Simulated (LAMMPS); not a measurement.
Size effects in liquid Au at 1470 K and zero pressure.

Level of theory: classical MD, pair style meam, file library.meam (library.meam-Au), run in LAMMPS.

```csv
atoms,volume,first peak of g(r),D(Au),rough cost (core-seconds per simulated ps)
108,18.88 ± 0.02 Å³/atom,"2.74 Å, height 2.8",(2.2 ± 0.1) × 10^-5 cm²/s,0.24
256,18.96 ± 0.02 Å³/atom,"2.75 Å, height 2.9",(2.3 ± 0.1) × 10^-5 cm²/s,0.8
2048,18.96 ± 0.01 Å³/atom,"2.72 Å, height 2.8",(2.78 ± 0.03) × 10^-5 cm²/s,2.7
16384,18.964 ± 0.004 Å³/atom,"2.72 Å, height 2.8",(2.79 ± 0.04) × 10^-5 cm²/s,40
```

Periodic images slow diffusion in small cells, by a term that falls as 1/L. Costs are rough.

Caution: the potential MEAM library.meam-Au is a first-neighbour MEAM set with a 4 Å cutoff, used here without a parameter file and away from the static properties it was fitted to.

Caution: a run this short can hold a crystal over, or a liquid under, the potential's own melting point, which these runs don't give.

Errors of D are the spread over four groups of atoms in one short run; a floor of about 5 %, a picked value, is safer.

Errors shown are sampling errors alone.
